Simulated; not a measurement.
**KF: response to strain**

Consider KF in the rock salt structure (space group Fm-3m, No. 225; a = 5.421 Å). Axes: x, y, z lie along the cube axes.

Strains are applied to the cell and any free atomic positions relax; under biaxial strain the out-of-plane vector relaxes too; under stress the whole cell relaxes.

Levels (PAW): PBE (420 eV, no SOC); r2SCAN (500 eV, no SOC).

The base cell above is that of PBE; each level relaxes its own structures.

Notes on the quantities. energy relative to the base: free energy F.

```json
[
 {"case": "biaxial strain +4.39 %, plane normal [111], relaxed out of plane", "energy relative to the base, PBE": "+11 meV/atom", "energy relative to the base, r2SCAN": "+10 meV/atom"},
 {"case": "isotropic strain −5.94 %", "energy relative to the base, PBE": "+72 meV/atom", "energy relative to the base, r2SCAN": "+84 meV/atom"},
 {"case": "isotropic strain −3.00 %", "energy relative to the base, PBE": "+16 meV/atom", "energy relative to the base, r2SCAN": "+19 meV/atom"},
 {"case": "isotropic strain −2.09 %", "energy relative to the base, PBE": "+7.7 meV/atom", "energy relative to the base, r2SCAN": "+8.8 meV/atom"},
 {"case": "isotropic strain +4.05 %", "energy relative to the base, PBE": "+23 meV/atom", "energy relative to the base, r2SCAN": "+26 meV/atom"},
 {"case": "isotropic strain +4.79 %", "energy relative to the base, PBE": "+31 meV/atom", "energy relative to the base, r2SCAN": "+36 meV/atom"},
 {"case": "uniaxial strain ε_yy = −4.32 %", "energy relative to the base, PBE": "+8.4 meV/atom", "energy relative to the base, r2SCAN": "+10 meV/atom"},
 {"case": "uniaxial strain ε_yy = +0.78 %", "energy relative to the base, PBE": "+0.2 meV/atom", "energy relative to the base, r2SCAN": "+0.3 meV/atom"},
 {"case": "strain tensor (xx, yy, zz, yz, xz, xy) = (−0.95, −0.02, −0.94, −0.14, −0.55, +0.28) %", "energy relative to the base, PBE": "+1.0 meV/atom", "energy relative to the base, r2SCAN": "+1.1 meV/atom"},
 {"case": "tensor shear ε_yz = +0.99 %", "energy relative to the base, PBE": "+0.3 meV/atom", "energy relative to the base, r2SCAN": "+0.3 meV/atom"},
 {"case": "uniaxial stress, 1 GPa compression along z", "energy relative to the base, PBE": "+1.0 meV/atom", "energy relative to the base, r2SCAN": "+0.7 meV/atom"}
]
```

The two levels differ by at most about 12 meV/atom. Near ties aside, they put the cases in the same order.

Stability under load was not tested beyond the relaxation.
